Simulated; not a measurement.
## A computed series for MoSi2: response to strain

Start from MoSi2 (space group I4/mmm, No. 139; a = 3.217 Å, c = 7.875 Å; relaxed with 0.1 eV smearing). Axes: x, y, z lie along a, b, c of the conventional cell.

Strains are applied to the cell and any free atomic positions relax; under biaxial strain the out-of-plane vector relaxes too.

The values are results of PBE (PAW, scalar-relativistic without spin-orbit coupling), not measurements.

Candidates:
(a) uniaxial strain ε_xx = +1.91 %
(b) uniaxial strain ε_xx = +5.48 %
(c) biaxial strain +3.64 %, plane normal [001], relaxed out of plane
(d) uniaxial strain ε_xx = +0.47 %
(e) biaxial strain +0.84 %, plane normal [001], relaxed out of plane

Notes on the quantities. energy relative to the base: free energy F.

### Question
Order them by energy relative to the base, lowest first.

### Answer
(d) uniaxial strain ε_xx = +0.47 % (+0.4 meV/atom), (e) biaxial strain +0.84 %, plane normal [001], relaxed out of plane (+2.8 meV/atom), (a) uniaxial strain ε_xx = +1.91 % (+5.8 meV/atom), (b) uniaxial strain ε_xx = +5.48 % (+45 meV/atom), (c) biaxial strain +3.64 %, plane normal [001], relaxed out of plane (+48 meV/atom)

No phonon test of stability was made. All final runs are without spin polarisation.
